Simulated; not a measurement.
A self-consistent single point, without spin polarisation, of a Cs2O2 cell (Cmcm, 4 atoms) with the unnamed code. The cell has no O–O bonds, so it is not the peroxide known as Cs2O2.

Level of theory: LDA (PW92), PAW files made with PBE (plane waves; the unnamed code).

The change in words: lattice scaled by 0.98. Reference geometry:
```yaml
crystal:
  lattice:
    - [2.04872, -6.25749, 0.00000]
    - [2.04872, 6.25749, 0.00000]
    - [0.00000, 0.00000, 4.47423]
  atoms:
    - { symbol: Cs, position: [0.62506, 0.37494, 0.75000] }
    - { symbol: Cs, position: [0.37494, 0.62506, 0.25000] }
    - { symbol: O, position: [0.88318, 0.11682, 0.75000] }
    - { symbol: O, position: [0.11682, 0.88318, 0.25000] }
```

Reference input (self-consistent single point, DFT, LDA (PW92), plane waves, PAW files made with PBE): kpoints.mp_grid.grid = 7 7 6; hamiltonian.xc = lda; hamiltonian.pseudopotentials = {kind: paw} (an earlier, softer set of the program's PAW files); scf.occupations.method = fermi_dirac; scf.occupations.width = 0.1 eV. This run's input differs from it in these lines:

```diff
@@ -2,5 +2,5 @@
   lattice:
-    - [2.04872100, -6.25748800, 0.00000000]
-    - [2.04872100, 6.25748800, 0.00000000]
-    - [0.00000000, 0.00000000, 4.47423400]
+    - [2.00774700, -6.13233800, 0.00000000]
+    - [2.00774700, 6.13233800, 0.00000000]
+    - [0.00000000, 0.00000000, 4.38474900]
   atoms:
```

The program printed (abridged):

```
SCF iter   1: F=—  HF=-12119.998549 eV  |F-HF|=—  |Δ(HF+E_count)|=         —  Δρ=1.10e-1  dr2=1.31e1  ethr=3.10e-3  ⟨swp⟩=6.2  Hψ=6294  notcnv=0
all-band conjugate gradients solve this SCF's bands
preconditioner: auto → Kerker (q_TF=auto, 2.204 Å⁻¹)
SCF iter   2: F=—  HF=-12117.415132 eV  |F-HF|=—  |Δ(HF+E_count)|=    2.58e0  Δρ=2.17e-2  dr2=8.11e-1  ethr=3.10e-3  ⟨swp⟩=2.8  Hψ=2922  notcnv=0
   [... lines left out ...]
SCF iter   7: F=—  HF=-12117.217914 eV  |F-HF|=—  |Δ(HF+E_count)|=   2.17e-5  Δρ=2.42e-4  dr2=2.76e-5  ethr=8.65e-7  ⟨swp⟩=2.1  Hψ=1949  notcnv=0
SCF iter   8: F=—  HF=-12117.217913 eV  |F-HF|=—  |Δ(HF+E_count)|=   1.33e-6  Δρ=6.08e-5  dr2=3.83e-6  ethr=9.21e-8  ⟨swp⟩=1.0  Hψ=1216  notcnv=0
SCF iter   9: F=—  HF=-12117.217913 eV  |F-HF|=—  |Δ(HF+E_count)|=   6.52e-8  Δρ=1.16e-5  dr2=2.49e-7  ethr=1.28e-8  ⟨swp⟩=2.3  Hψ=1851  notcnv=0
SCF iter  10: F=-12117.217913 eV  HF=-12117.217913 eV  |F-HF|=1.09e-8  |Δ(HF+E_count)|=   1.14e-8  Δρ=3.13e-6  dr2=3.10e-8  ethr=3.33e-10  ⟨swp⟩=5.2  Hψ=5252  notcnv=0
SCF 1 converged in 10 iterations: F = -12117.217913 eV  dr2 = 3.10e-8
Free energy (F): -12117.217913 eV
Internal energy: -12116.897776 eV  (E = F + TS)
E sigma→0 (E₀):  -12117.057844 eV
Entropy (-TS):   -0.320137 eV (-80.034 meV/atom)
Fermi energy:    3.742865 eV
--- Forces (eV/Å), atoms counted from 1 ---
  atom   1  Cs     0.00000000    -0.02705343    -0.00000000
  atom   2  Cs     0.00000000     0.02705343     0.00000000
  atom   3  O      0.00000000     0.08590296     0.00000000
  atom   4  O      0.00000000    -0.08590296    -0.00000000
--- Stress (GPa, compression-positive) ---
       -5.151033       0.000000       0.000000
        0.000000      -2.905904      -0.000000
        0.000000      -0.000000      -4.860528
  P = ⅓ Tr σ = -4.3058 GPa (-43.058 kbar)
  The stress holds the Pulay correction. Without it, at fixed plane waves, as pw.x and ABINIT print it: P = -4.4971 GPa
```

The run converged in 10 iterations. Against the reference run the free energy goes down by 47.4 meV/atom, the pressure goes from -4.67 to -4.31 GPa and the largest force goes from 0.103 to 0.086 eV/Å.

The starting cell comes from a database of computed structures (which also holds hypothetical and non-ambient phases and stackings), without a prior relaxation at this level. Its lattice was rescaled by a random factor within 2.5 % of one. For this run, on top of that: lattice scaled by 0.98. With a pressure of about -4 GPa the cell is away from its equilibrium volume at this level. The unnamed code's pressure includes its estimate of the finite-basis (Pulay) stress. The run gives no clean gap (levels at the Fermi energy touch, overlap or are partly filled at this smearing), which alone does not show that the compound is a metal. Without O–O bonds, each oxygen is formally an open-shell O⁻, so a magnetic state may lie lower; none was tried here.

Keys are those of the unnamed code.
